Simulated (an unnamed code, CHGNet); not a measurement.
GaAsO4 (P3₁21, No. 152): properties by level of theory

```
level (code)     equilibrium lattice constant a (Å)  c axis length (Å)
---------------  ----------------------------------  -----------------
CHGNet 0.3.0                                  5.061             11.662
LDA (unnamed code)                                  4.897             11.298
PBEsol (unnamed code)                               5.006             11.468
r²SCAN (unnamed code)                               4.999             11.439
PBE0 (unnamed code)                                 5.084             11.492
```

Caveats: the relaxation could not lower the start's symmetry, so the cell can be a saddle point above a distorted one (CHGNet 0.3.0, LDA, PBEsol, r²SCAN, PBE0). The unnamed code's density-functional and Hartree–Fock values are scalar-relativistic unless marked +SOC, with PAW data made under PBE.

The unnamed code is a program for electronic structure.
